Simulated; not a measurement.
A self-consistent single point of the (001) slab of FeNiPt6 (cut from a parent of space group no. 123; 8 atoms in the cell) with the program.

Computed with LDA (PW92), default PAW files made with PBE (plane waves).

The change in words: vacuum of 6 angstrom (first run: 14 Å); efield.axis: default → 3; efield.dipole_correction: default → true. Reference geometry:
```
FeNiPt6
1.0
    3.85833     0.00000     0.00000
    0.00000     3.85833     0.00000
    0.00000     0.00000    19.76610
Fe Ni Pt
1 1 6
Direct
  0.00000   0.00000   0.64586
  0.00000   0.00000   0.45170
  0.50000   0.50000   0.64586
  0.50000   0.50000   0.45170
  0.50000   0.00000   0.35414
  0.50000   0.00000   0.54927
  0.00000   0.50000   0.35414
  0.00000   0.50000   0.54927
```
Moments meant for the start (each program seeds them in its own way; μB, in the order of the atoms Fe Ni Pt Pt Pt Pt Pt Pt): 4.0 2.0 0.0 0.0 0.0 0.0 0.0 0.0.

Reference input (self-consistent single point, DFT, LDA (PW92), plane waves, default PAW files made with PBE): basis.ecutwfc = 420 eV; kpoints.mp_grid.grid = 5 5 1; hamiltonian.xc = lda; hamiltonian.pseudopotentials = {kind: paw} (the program's default PAW files); magnetization.spin_polarized = true; scf.occupations.method = gaussian; scf.occupations.width = 0.1 eV. This run's input differs from it in these lines:

Input:
```diff
@@ -4,12 +4,12 @@
     - [0.000000, 3.858331, 0.000000]
-    - [0.000000, 0.000000, 19.766104]
+    - [0.000000, 0.000000, 11.766089]
   atoms:
-    - { symbol: Fe, position: [0.000000, 0.000000, 0.645858], spin: 4.0 }
-    - { symbol: Ni, position: [0.000000, 0.000000, 0.451703], spin: 2.0 }
-    - { symbol: Pt, position: [0.500000, 0.500000, 0.645858] }
-    - { symbol: Pt, position: [0.500000, 0.500000, 0.451703] }
-    - { symbol: Pt, position: [0.500000, 0.000000, 0.354142] }
-    - { symbol: Pt, position: [0.500000, 0.000000, 0.549269] }
-    - { symbol: Pt, position: [0.000000, 0.500000, 0.354142] }
-    - { symbol: Pt, position: [0.000000, 0.500000, 0.549269] }
+    - { symbol: Fe, position: [0.000000, 0.000000, 0.745030], spin: 4.0 }
+    - { symbol: Ni, position: [0.000000, 0.000000, 0.418865], spin: 2.0 }
+    - { symbol: Pt, position: [0.500000, 0.500000, 0.745030] }
+    - { symbol: Pt, position: [0.500000, 0.500000, 0.418865] }
+    - { symbol: Pt, position: [0.500000, 0.000000, 0.254970] }
+    - { symbol: Pt, position: [0.500000, 0.000000, 0.582768] }
+    - { symbol: Pt, position: [0.000000, 0.500000, 0.254970] }
+    - { symbol: Pt, position: [0.000000, 0.500000, 0.582768] }
 basis:
@@ -23,2 +23,5 @@
   spin_polarized: true
+efield:
+  axis: 3
+  dipole_correction: true
 scf:
@@ -28,3 +31,2 @@
   eigenvalues: true
-  stress: true
```

The program printed (abridged):

```
SCF iter   1: F=—  HF=-83660.313116 eV  |F-HF|=—  |Δ(HF+E_count)|=         —  Δρ=7.95e-2 (↑5.35e-2 ↓7.95e-2)  dr2=1.98e1  dr2_m=4.11e0  M=4.168 μB ∫|m|=4.394 μB  β_m=0.98  ethr=3.10e-3  p=0.025 e·Å  D=2.60e-2 V/Å  ΔV_dip=-0.31 eV  dr2_dipole=2.90e0  [...]
Mixer restart at iter 1: flushing history
all-band conjugate gradients solve this SCF's bands
efield: sawtooth ramp at fractional position 0.9500 (placed from the atoms, in the widest stretch of the axis that holds none …
   [... lines left out ...]
WARN: efield: at this solve's end the planar-averaged density reaches 4.20e-2 e/Å³ inside the ramp window [0.8650, 0.1350] (bound 1e-5 e/Å³) …
SCF 1 converged in 22 iterations: F = -83658.962890 eV  dr2 = 3.59e-8
this state was not tested for a lower state beside it, because too few of the mixer's solves of this state at the end of the SCF gave a reading for the test …
Magnetization: 5.3745 μB (73.6872 up, 68.3128 down)
Absolute magnetization: 5.5758 μB (∫|ρ↑−ρ↓|, with the PAW one-centre terms)
Spin contamination: 0.2031 ħ² per cell (⟨S²⟩ above its minimum at these occupations)
Per-site moments (μB) at R_I (Å): [(3.244249071922111, 1.1195923805593475), (0.7149625299432677, 1.1251816163273851), (0.26278259873641113, 1.1195923805593475), (0.22529454830469778, 1.1251816163273851), (0.17462383649990554, 1.1251816163273851), [...]
Free energy (F): -83658.962890 eV
   [... lines left out ...]
Fermi energy:    12.189202 eV
Levels:          The Fermi level and band energies are counted from a zero that moves with the ramp; work functions are not
   [... lines left out ...]
  atom   2  Ni    -0.00000000    -0.00000000    -0.42619986
  atom   3  Pt    -0.00000000     0.00000000    -0.62788407
  atom   4  Pt    -0.00000000    -0.00000000    -0.38436263
  atom   5  Pt     0.00000000    -0.00000000     0.90914775
  atom   6  Pt     0.00000000    -0.00000000     0.12487860
  atom   7  Pt     0.00000000    -0.00000000     0.90914775
  atom   8  Pt     0.00000000    -0.00000000     0.12487860
```

The run converged in 22 iterations. 

The starting cell comes from a database of computed structures (which also holds hypothetical and non-ambient phases and stackings), without a prior relaxation at this level. The slab is cut from that crystal, and its faces are unrelaxed. Its lattice was rescaled by up to half a per cent. The magnetic order is the one reached from the typed start; others were not searched systematically.

These are the values that this program gave, and no reference: magnetic slabs can end in a higher state.

Cost on one core of a shared machine: roughly 50 s.
